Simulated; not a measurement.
## Pressure series in BiOF

Consider BiOF (space group P4/nmm, No. 129; a = 3.7367 Å, c = 6.1627 Å).

Cell and atoms are relaxed at each pressure.

Level of theory: PBEsol, no SOC.

| variant | electron mass | density | width of the top valence band |
|---|---|---|---|
| base | 0.89 mₑ along k, 0.41 mₑ across (at Z) | 9.42 g/cm³ | 1.04 eV |
| pressure −2 GPa | 0.92 mₑ along k, 0.40 mₑ across (at Z) | 9.22 g/cm³ | 1.07 eV |
| pressure −1 GPa | 0.90 mₑ along k, 0.41 mₑ across (at Z) | 9.32 g/cm³ | 1.08 eV |
| pressure 3 GPa | 0.86 mₑ along k, 0.41 mₑ across (at Z) | 9.68 g/cm³ | 1.05 eV |
| pressure 7 GPa | 0.83 mₑ along k, 0.42 mₑ across (at Z) | 9.98 g/cm³ | 1.07 eV |
| pressure 15 GPa | 0.77 mₑ along k, 0.43 mₑ across (at Z) | 10.52 g/cm³ | 1.10 eV |
| pressure 30 GPa | 0.69 mₑ along k, 0.44 mₑ across (at Z) | 11.35 g/cm³ | 1.16 eV |
| pressure 50 GPa | – | 12.25 g/cm³ | 1.30 eV |

Spin-orbit coupling, missing from the scalar runs, can matter with Bi. The levels and masses belong to the bands next to the band gap. Load acts through the strain it causes; cell and atoms are relaxed under it. Masses are band curvatures over ±0.01 Å⁻¹ around the edge. Along k means along the line from Γ to the band edge. Stability against distortions was not tested. No other phases were tried under pressure.
